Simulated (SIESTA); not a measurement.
Input and output of a self-consistent single point for TiS2 (P-3m1, 3 atoms in the cell) (SIESTA).

Level of theory: GGA PBE, numerical atomic orbitals DZP, PseudoDojo PBE standard norm-conserving potentials (rewritten from UPF to PSML) run with SIESTA.

The change in words: lattice scaled by 0.98. Reference geometry:
```yaml
crystal:
  lattice:
    - [1.66988, -2.89231, 0.00000]
    - [1.66988, 2.89231, 0.00000]
    - [0.00000, 0.00000, 5.58258]
  atoms:
    - { symbol: Ti, position: [0.00000, 0.00000, 0.00000] }
    - { symbol: S, position: [0.33333, 0.66667, 0.25000] }
    - { symbol: S, position: [0.66667, 0.33333, 0.75000] }
```

Reference input (self-consistent single point, DFT, GGA PBE, numerical atomic orbitals DZP, PseudoDojo PBE standard norm-conserving potentials (rewritten from UPF to PSML)): XC.functional = GGA; XC.authors = PBE; potentials = PseudoDojo PBE standard; PAO.BasisSize = DZP; PAO.EnergyShift = 0.005 Ry; MeshCutoff = 350 Ry; kgrid.MonkhorstPack = 11 11 6; OccupationFunction = FD; ElectronicTemperature = 1160.45 K; MaxSCFIterations = 150; SCF.Mixer.Method = Broyden; SCF.Mixer.Weight = 0.2. This run's input differs from it in these lines:

```diff
@@ -12,5 +12,5 @@
 %block LatticeVectors
-     1.669877000   -2.892312000    0.000000000
-     1.669877000    2.892312000    0.000000000
-     0.000000000    0.000000000    5.582580000
+     1.636479000   -2.834466000    0.000000000
+     1.636479000    2.834466000    0.000000000
+     0.000000000    0.000000000    5.470928000
 %endblock LatticeVectors
@@ -19,4 +19,4 @@
      0.000000000    0.000000000    0.000000000  1
-     1.669877000    0.964104019    1.395645000  2
-     1.669877000   -0.964104019    4.186935000  2
+     1.636479000    0.944822019    1.367732000  2
+     1.636479000   -0.944822019    4.103196000  2
 %endblock AtomicCoordinatesAndAtomicSpecies
```

Log, with long lists cut:

```
        iscf     Eharris(eV)        E_KS(eV)     FreeEng(eV)     dDmax    Ef(eV) dHmax(eV)
   scf:    1    -2196.803203    -2213.421502    -2213.422591  1.770773 -5.401227 10.154222
   scf:    2    -2216.486645    -2216.379399    -2216.397507  0.216483 -5.674436  1.277787
   scf:    3    -2216.716495    -2216.591279    -2216.608539  0.037105 -5.649020  0.781209
   scf:    4    -2216.671714    -2216.662961    -2216.682463  0.033565 -5.709601  0.336759
   scf:    5    -2216.585971    -2216.647228    -2216.664902  0.020081 -5.674867  0.876852
   [... 8 lines left out ...]
   scf:   14    -2216.670242    -2216.670242    -2216.689017  0.000022 -5.707700  0.000279
   scf:   15    -2216.670242    -2216.670242    -2216.689017  0.000017 -5.707649  0.000219
   scf:   16    -2216.670243    -2216.670242    -2216.689017  0.000010 -5.707615  0.000168
   scf:   17    -2216.670243    -2216.670243    -2216.689017  0.000008 -5.707590  0.000135
SCF Convergence by DM+H criterion
max |DM_out - DM_in|         :     0.0000077570
max |H_out - H_in|      (eV) :     0.0001350890
SCF cycle converged after 17 iterations

Using DM_out to compute the final energy and forces

siesta: E_KS(eV) =            -2216.6702

siesta: E_KS - E_eggbox =     -2216.6702

siesta: Atomic forces (eV/Ang):
     1    0.000000   -0.000000   -0.000000
     2   -0.000000    0.000031    1.693748
     3   -0.000000   -0.000031   -1.693748
   Tot   -0.000000    0.000000    0.000000
   Max    1.693748
   Res    0.798441    sqrt( Sum f_i^2 / 3N )
   Max    1.693748    constrained

Stress tensor Voigt[x,y,z,yz,xz,xy] (kbar):     -153.99     -154.02     -170.12       -0.00       -0.00        0.00
(Free)E + p*V (eV/cell)    -2211.6402
Target enthalpy (eV/cell)    -2216.6890

   [... lines left out ...]
siesta: FreeEng =     -2216.689017
   [... lines left out ...]
siesta:    -0.096114    0.000000    0.000000
siesta:     0.000000   -0.096135   -0.000002
siesta:    -0.000000   -0.000002   -0.106181

siesta: Cell volume =         50.754281 Ang**3

siesta: Pressure (static):
siesta:                Solid            Molecule  Units
siesta:           0.00108344          0.00141484  Ry/Bohr**3
siesta:           0.09947657          0.12990506  eV/Ang**3
siesta:         159.37903391        208.13085916  kBar
```

The run converged in 17 iterations. Against the reference run the free energy goes up by 75.1 meV/atom, the pressure goes from 7.24 to 15.94 GPa and the largest force goes from 0.834 to 1.694 eV/Å.

The starting cell has typed, rounded lattice constants, without a prior relaxation at this level. Its lattice was rescaled by a random factor within 2.5 % of one. For this run, on top of that: lattice scaled by 0.98. Spin polarisation is off, so a magnetic state, if there is one, cannot be reached. Values carry the incompleteness of an atom-centred basis. With a pressure of about 16 GPa the cell is away from its equilibrium volume at this level. Forces in this geometry exceed 1 eV/Å.

Cost on one core of a shared machine: roughly 50 s.
